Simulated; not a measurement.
**KZnF3: strain along the normal**

KZnF3 (cubic perovskite, Pm-3m, 14.063 Å³/atom at rest) under an equal strain ε in the (001) plane with the normal axis free, as in a coherent film. PBE in a plane-wave DFT program (PAW, default set), 420 eV, 8×8×8 Γ-centred mesh, Fermi-Dirac smearing 0.05 eV; ions are relaxed within the symmetry of each cell.

Here s stands for strain and y for normal strain.

| strain (%) | normal strain (%) |
|---|---|
| -3.00 | ? |
| -1.20 | 1.03 |
| -0.60 | 0.51 |
| 0.00 | 0.00 |
| 0.60 | -0.47 |
| 1.20 | -0.93 |

Taking a straight line for y over the 5 complete rows: Means: s 0, y 0.028. About the means, the sum of products is -2.9400 and the sum of squares of s is 3.6000; the slope is their ratio. Least squares gives y = 0.028 - 0.8167·s. Residuals (row less fit): 0.022, -0.008, -0.028, -0.008, 0.022; standard error 0.025 (degrees of freedom: 3). The slope, -0.82 ± 0.01, is the elastic response of the normal axis, −2C12/C11 for this plane.

What does the fit predict for y at s = -3.00, and how far is the calculated value from it?

y = 0.028 - 0.8167 × (-3.0) = 2.478%. The calculation gives 2.74%, 0.262% above the prediction (7.1 % of the range of y in the table). The row lies outside the fitted rows, so this is an extrapolation. From the scatter of the fitted rows alone, a prediction at this place has a standard error of 0.048%, so the miss is 5.5 times that.

One order more, fitted to all 11 runs of the series, follows each within 0.01, so the miss is the next term of a smooth law. The primitive cell can neither tilt nor turn polar against its symmetry, as such crystals can under strain. Rows are the converged runs of the series near zero and its far end; series whose fitted rows scatter by over a few per cent of the range, as at a crossing or softening among them, aren't shown in this form. Most that stay on the fit to the last digits aren't either.
